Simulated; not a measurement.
## MgB2: response to strain

Start from MgB2 (space group P6/mmm, No. 191; a = 3.0640 Å, c = 3.4977 Å; relaxed with 0.1 eV smearing). Axes: x lies along a and z along c of the hexagonal cell.

Strains are applied to the cell and any free atomic positions relax; under biaxial strain the out-of-plane vector relaxes too.

Level of theory: plane-wave PAW DFT at the PBEsol level (unnamed code 420 eV), without spin-orbit coupling.

Notes on the quantities. pressure: mean of the normal stresses, compression positive.

| variant | pressure | out-of-plane strain | shortest interatomic distance |
|---|---|---|---|
| base | 0.0 GPa | – | 3.343 bohr |
| biaxial strain −3.00 %, plane normal [001], relaxed out of plane | 11.1 GPa | +0.71 % | 3.243 bohr |
| biaxial strain −2.50 %, plane normal [001], relaxed out of plane | 9.1 GPa | +0.61 % | 3.259 bohr |
| biaxial strain −1.00 %, plane normal [001], relaxed out of plane | 3.4 GPa | +0.26 % | 3.310 bohr |
| biaxial strain −0.50 %, plane normal [001], relaxed out of plane | 1.7 GPa | +0.14 % | 3.326 bohr |
| biaxial strain +0.50 %, plane normal [001], relaxed out of plane | -1.6 GPa | -0.14 % | 3.360 bohr |
| biaxial strain +1.00 %, plane normal [001], relaxed out of plane | -3.1 GPa | -0.29 % | 3.376 bohr |
| biaxial strain +2.00 %, plane normal [001], relaxed out of plane | -5.9 GPa | -0.60 % | 3.410 bohr |
| biaxial strain +2.50 %, plane normal [001], relaxed out of plane | -7.2 GPa | -0.76 % | 3.427 bohr |
| biaxial strain +3.00 %, plane normal [001], relaxed out of plane | -8.5 GPa | -0.92 % | 3.443 bohr |

Stability against distortions was not tested. All final runs are without spin polarisation.
